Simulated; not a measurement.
Base system: TiC in the rock salt structure (space group Fm-3m, No. 225; a = 4.333 Å; relaxed with 0.1 eV smearing). Axes: x, y, z lie along the cube axes.

All numbers come from PBE (PAW, no spin-orbit coupling).

Before the change:

| Item | Result |
|---|---|
| Shortest interatomic distance | 2.167 Å |

Now apply this change: a pure shear with ε_xy = ε_yx = 0.0086, atoms relaxed at fixed cell.

### Question
What does the calculation give for the stress after the change?

### Answer
The stress (xx, yy, zz, yz, xz, xy; compression positive) comes out as (0.0, 0.0, 0.0, 0.0, 0.0, -2.9) GPa.

### Question
Predict the new energy relative to the base.

### Answer
The energy goes up by 1.6 meV/atom.

### Question
Predict the new shortest interatomic distance.

### Answer
The shortest interatomic distance is still 2.167 Å.

The cells carry an imposed strain or load. No phonon test of stability was made. All final runs are without spin polarisation.
